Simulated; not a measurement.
A computed series for Rb2LiAsF6: element substitutions

Consider Rb2LiAsF6 (space group Fm-3m, No. 225; a cell from a computed database, its experimental status unchecked).

```
Rb2LiAsF6
1.0
    0.00000     4.17793     4.17793
    4.17793     0.00000     4.17793
    4.17793     4.17793     0.00000
Rb Li As F
2 1 1 6
Cartesian
  2.08896   2.08896   2.08896
  6.26689   6.26689   6.26689
  4.17793   4.17793   4.17793
  0.00000   0.00000   0.00000
  4.17793   4.17793   2.06260
  4.17793   4.17793   6.29326
  2.06260   4.17793   4.17793
  6.29326   4.17793   4.17793
  4.17793   2.06260   4.17793
  4.17793   6.29326   4.17793
```

Each row replaces one element on all its sites; cell and atoms are relaxed.

Method: PBEsol/PAW, no spin-orbit coupling.

```tsv
change	volume per atom	band gap
base	14.59 Å³	4.54 eV
As → Ge	14.24 Å³	zero
As → Re	14.15 Å³	zero
Rb → H	___	___
```

Task: What belongs in the blanks?

Result: 
- Rb → H, volume per atom: 11.45 Å³
- Rb → H, band gap: 1.88 eV

The magnetic state is the one reached from the starting moments; the real material's order can differ, and small cells can't hold many antiferromagnetic ones. With Re present, leaving out spin-orbit coupling can change the band edges. Whether these cells are dynamically stable was not tested. As relaxed here, Rb2LiGeF6, Rb2LiReF6 and LiAsH2F6 are hypothetical phases, not in the database extracts checked. No Hubbard U is applied, and correlation can decide whether such a compound is a metal. A gap here joins edges of opposite spin (a spin-flip gap). Spin-polarised in the final run: Rb2LiReF6 and LiAsH2F6; the other runs are not. An odd electron count without spin: Rb2LiGeF6.
